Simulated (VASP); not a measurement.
PbSe: energy against strain

PbSe (rock salt, Fm-3m, 29.974 Å³/atom and stress up to 0.11 GPa in the relaxed cell, cube axes along x, y and z) under a strain ε along a cube axis (axis z), the other axes held. PBE in VASP (plane waves, PAW), 480 eV, 10×10×10 Γ-centred mesh, Gaussian smearing 0.05 eV; ions are relaxed, or left where forces stay under 0.02 eV/Å, within the symmetry of each cell.

Here s stands for strain and y for E less E0.

| strain (%) | E less E0 (meV/atom) |
|---|---|
| -3.00 | ? |
| -1.50 | 3.04 |
| -1.00 | 1.42 |
| -0.50 | 0.42 |
| 0.00 | 0.00 |
| 0.50 | 0.13 |
| 1.00 | 0.77 |
| 1.50 | 1.89 |

Fit y against s with a parabola, and predict the withheld value at s = -3.00.

Least squares gives y = 0.000 - 0.3600·s + 1.0952·s². Residuals (row less fit): 0.036, -0.035, -0.034, 0.000, 0.036, 0.035, -0.034; standard error 0.043 (degrees of freedom: 4). Twice the quadratic coefficient over the volume, 2 × 1.0952 meV × 10⁴ × 0.1602 / 29.974 Å³, is the elastic constant C11 = 117 ± 2 GPa (± standard error of the fit, which holds the terms cut off). At the withheld row, y = 0.000 - 0.3600 × (-3.0) + 1.0952 × (-3.0)² = 10.937 meV/atom. The calculation gives 12.08 meV/atom, 1.143 meV/atom above the prediction (9.5 % of the range of y in the table). The row lies outside the fitted rows, so this is an extrapolation. From the scatter of the fitted rows alone, a prediction at this place has a standard error of 0.164 meV/atom, so the miss is 7.0 times that.

A polynomial of degree 3 through the 12 other runs of the series gives 12.02 there, so most of the miss is curvature that the fit leaves out. Spin-orbit coupling is left out, which can shift these values for the heavy elements here. Rows are the converged runs of the series near zero and its far end; series whose fitted rows scatter by over a few per cent of the range, as at a crossing or softening among them, aren't shown in this form, nor equations of state whose B0' disagrees with the runs' pressures. Most that stay on the fit to the last digits aren't either.
